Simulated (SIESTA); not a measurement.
Input and output of a self-consistent single point for LaGe₃Ir (I4mm, 5 atoms in the cell) (SIESTA).

Level of theory: GGA PBEsol, numerical atomic orbitals TZP, PseudoDojo PBEsol standard norm-conserving potentials (rewritten from UPF to PSML) in SIESTA.

The change in words: lattice scaled by 0.98; kgrid.MonkhorstPack: 5 5 5 → 6 6 6. Reference geometry:
```xyz
5
Lattice="-2.2303 2.2303 5.0669 2.2303 -2.2303 5.0669 2.2303 2.2303 -5.0669" Properties=species:S:1:pos:R:3 pbc="T T T"
La     0.0000     0.0000     5.9127
Ge     2.2303     0.0000     3.4722
Ge     0.0000     2.2303     3.4722
Ge     0.0000     0.0000     0.0050
Ir     0.0000     0.0000     2.4197
```

Reference input (self-consistent single point, DFT, GGA PBEsol, numerical atomic orbitals TZP, PseudoDojo PBEsol standard norm-conserving potentials (rewritten from UPF to PSML)): XC.functional = GGA; XC.authors = PBEsol; potentials = PseudoDojo PBEsol standard; PAO.BasisSize = TZP; PAO.EnergyShift = 0.01 Ry; MeshCutoff = 300 Ry; kgrid.MonkhorstPack = 5 5 5; OccupationFunction = MP; OccupationMPOrder = 0; ElectronicTemperature = 100 meV; MaxSCFIterations = 150; SCF.Mixer.Method = Broyden. This run's input differs from it in these lines:

```diff
@@ -13,5 +13,5 @@
 %block LatticeVectors
-    -2.230286000    2.230286000    5.066920000
-     2.230286000   -2.230286000    5.066920000
-     2.230286000    2.230286000   -5.066920000
+    -2.185680000    2.185680000    4.965582000
+     2.185680000   -2.185680000    4.965582000
+     2.185680000    2.185680000   -4.965582000
 %endblock LatticeVectors
@@ -19,7 +19,7 @@
 %block AtomicCoordinatesAndAtomicSpecies
-     0.000000000   -0.000000000   11.173441902  1
-     4.214629720    0.000000000    6.561426924  2
-     0.000000000    4.214629720    6.561426924  2
-    -0.000000000    0.000000000    0.009383589  2
-    -0.000000000    0.000000000    4.572489002  3
+    -0.000000000    0.000000000   10.949973946  1
+     4.130336596    0.000000000    6.430198904  2
+     0.000000000    4.130336596    6.430198904  2
+    -0.000000000    0.000000000    0.009195918  2
+     0.000000000   -0.000000000    4.481039583  3
 %endblock AtomicCoordinatesAndAtomicSpecies
@@ -32,5 +32,5 @@
 %block kgrid.MonkhorstPack
-    5   0   0  0.0
-    0   5   0  0.0
-    0   0   5  0.0
+    6   0   0  0.0
+    0   6   0  0.0
+    0   0   6  0.0
 %endblock kgrid.MonkhorstPack
```

Log, with long lists cut:

```
        iscf     Eharris(eV)        E_KS(eV)     FreeEng(eV)     dDmax    Ef(eV) dHmax(eV)
   scf:    1   -11281.184498   -11338.482705   -11338.498373  1.618624 -2.973584 29.830107
   scf:    2   -11370.665923   -11359.241618   -11359.247689  0.256413 -3.483281 10.741367
   scf:    3   -11362.575015   -11361.614637   -11361.618817  0.107236 -3.696452  2.748215
   scf:    4   -11361.166815   -11361.669438   -11361.675620  0.116907 -3.944803  2.917552
   scf:    5   -11362.097997   -11361.930351   -11361.936274  0.015700 -3.910718  1.042805
   [... 11 lines left out ...]
   scf:   17   -11361.991189   -11361.991188   -11361.997225  0.000020 -3.905381  0.000920
   scf:   18   -11361.991189   -11361.991188   -11361.997225  0.000014 -3.905385  0.000768
   scf:   19   -11361.991189   -11361.991189   -11361.997225  0.000011 -3.905389  0.000641
   scf:   20   -11361.991189   -11361.991189   -11361.997225  0.000008 -3.905392  0.000541
SCF Convergence by DM+H criterion
max |DM_out - DM_in|         :     0.0000076733
max |H_out - H_in|      (eV) :     0.0005410233
SCF cycle converged after 20 iterations

Using DM_out to compute the final energy and forces

siesta: E_KS(eV) =           -11361.9912

siesta: E_KS - E_eggbox =    -11361.9912

siesta: Atomic forces (eV/Ang):
     1   -0.000520   -0.000520   -0.045428
     2    0.003694   -0.001243    0.124279
     3   -0.001243    0.003694    0.124279
     4    0.000221    0.000221   -0.070690
     5   -0.001245   -0.001245   -0.149707
   Tot    0.000906    0.000906   -0.017267
   Max    0.149707
   Res    0.063455    sqrt( Sum f_i^2 / 3N )
   Max    0.149707    constrained

Stress tensor Voigt[x,y,z,yz,xz,xy] (kbar):      -69.75      -69.75      -75.44        3.28        3.28       -0.60
   [... lines left out ...]
siesta: FreeEng =    -11361.997225
   [... lines left out ...]
siesta:    -0.043532   -0.000376    0.002047
siesta:    -0.000376   -0.043532    0.002047
siesta:     0.002047    0.002047   -0.047089

siesta: Cell volume =         94.886255 Ang**3

siesta: Pressure (static):
siesta:                Solid            Molecule  Units
siesta:           0.00048704          0.00047578  Ry/Bohr**3
siesta:           0.04471757          0.04368379  eV/Ang**3
siesta:          71.64545289         69.98915387  kBar
```

The run converged in 20 iterations. Against the reference run the free energy rises by 6.4 meV/atom, the pressure goes from -0.91 to 7.16 GPa and the largest force goes from 0.272 to 0.150 eV/Å. The energy difference is not that of compression alone: the k-mesh and the real-space grid changed too, and the two pressures imply a clearly larger rise.

The starting cell comes from a database of computed structures (which also holds hypothetical and non-ambient phases and stackings), without a prior relaxation at this level. Its lattice was rescaled by up to half a per cent. One atom was moved a little off its site on purpose. For this run, on top of that: lattice scaled by 0.98. Spin polarisation is off. Values carry the incompleteness of an atom-centred basis. With a pressure of about 7 GPa the cell is away from its equilibrium volume at this level.

Cost on one core of a shared machine: roughly 2 min.
